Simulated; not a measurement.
**TiO2 (Pbcn, No. 60; high-pressure phase): high-frequency dielectric constant by level of theory**

No measured value is used here.

```json
[
 {"level (code)": "LDA", "value": "7.47 ± 0.03", "cell (Å³/atom)": "9.87"},
 {"level (code)": "PBEsol", "value": "7.44 ± 0.03", "cell (Å³/atom)": "10.14"},
 {"level (code)": "r²SCAN", "value": "6.69", "cell (Å³/atom)": "10.22"}
]
```

For crystals that are not cubic the mean over three axes is given.  A ± on a computed value is a rough bar: the spread of its extrapolation, a floor set from checks against published values, or a statistical error. LDA, PBEsol, r²SCAN: the relaxation kept the start's symmetry, and phonons at Γ in the relaxed cell show no imaginary mode. Each level is taken at its own relaxed cell. Cutoffs and k meshes differ between the levels. The program's density-functional and Hartree–Fock values are scalar-relativistic unless marked +SOC, with PAW data made under PBE.

The program is a code for electronic structure.
